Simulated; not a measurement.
**Volume per atom of SiNi₂ (P6₃/mmc, No. 194; start mp-507; another space group than a measured phase of this formula) at several levels of theory**

No measured value is used here.

```csv
level (code),value (Å³/atom)
LDA,10.33
PBE,11.02
PBEsol,10.62
PBE-D3(BJ),10.63
PBE-D4,[?]
```

Question: Some entries are withheld; supply them.

Answer: 
- PBE-D4, value (Å³/atom): 10.67

The crystal itself was run without spin with LDA, PBE, PBEsol, PBE-D3(BJ), PBE-D4. LDA, PBE, PBEsol, PBE-D3(BJ), PBE-D4: the relaxation could not lower the start's symmetry, so the cell can be a saddle point above a distorted one. The program's density-functional and Hartree–Fock values are scalar-relativistic unless marked +SOC, with PAW data made under PBE.

A start named mp-… is a Materials Project structure, which can be a computed phase never made.
